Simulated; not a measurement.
**MoN (model structure, Fm-3m, No. 225, 2 atoms in the cell): lattice parameter a by level of theory**

No measured value is used here.

```json
[
 {"level (code)": "LDA", "value (Å)": "4.268"},
 {"level (code)": "PBE", "value (Å)": "4.336"},
 {"level (code)": "PBEsol", "value (Å)": "4.293"},
 {"level (code)": "PBE-D3(BJ)", "value (Å)": "4.302"}
]
```

Spin-polarised start: LDA, PBE, PBEsol, PBE-D3(BJ). LDA, PBE, PBEsol, PBE-D3(BJ): the starting moments vanished in the run, and other orders were not tried. The program's density-functional and Hartree–Fock values are scalar-relativistic unless marked +SOC, with PAW data made under PBE.

A model structure was made by putting elements into a prototype or built by hand; it is no filed structure, need not be a known phase, and can be a saddle point held by its symmetry.

The program is a first-principles code.
